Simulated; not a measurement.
The parent structure is ZnF2 in the rutile structure (space group P4_2/mnm, No. 136; a = 4.717 Å, c = 3.129 Å). Axes: x, y, z lie along a, b, c of the conventional cell.

Method: PBEsol/PAW, spin-orbit coupling left out.

Strains are applied to the cell and any free atomic positions relax.

One change was made to it. Results:

```json
[
 {"quantity": "electron mass", "base": "0.40 mₑ along c, 0.44 mₑ across (at Γ)", "after": "0.40 mₑ along z, 0.44 mₑ across (at Γ)"},
 {"quantity": "valence-band top at Γ (three highest levels, from the VBM)", "base": "0.00, -0.30, -0.30 eV", "after": "0.00, -0.34, -0.35 eV"},
 {"quantity": "pressure (mean of the normal stresses, compression positive)", "base": "0.0 kbar", "after": "12.9 kbar"}
]
```

Which of these changes matches the shifts?
A. uniaxial strain ε_xx = −2.40 %
B. uniaxial strain ε_xx = −3.00 %
C. uniaxial strain ε_xx = −1.20 %
D. uniaxial strain ε_xx = −1.80 %
E. uniaxial strain ε_xx = −0.60 %

C, uniaxial strain ε_xx = −1.20 %. For comparison, the valence-band top at Γ in the other runs: uniaxial strain ε_xx = −3.00 % gives 0.00, -0.38, -0.39 eV; uniaxial strain ε_xx = −1.80 % gives 0.00, -0.36, -0.36 eV; uniaxial strain ε_xx = −2.40 % gives 0.00, -0.37, -0.38 eV; uniaxial strain ε_xx = −0.60 % gives 0.00, -0.32, -0.33 eV.

The levels and masses belong to the bands next to the band gap. Effective masses come from finite differences of ±0.01 Å⁻¹. Whether these cells are dynamically stable was not tested.
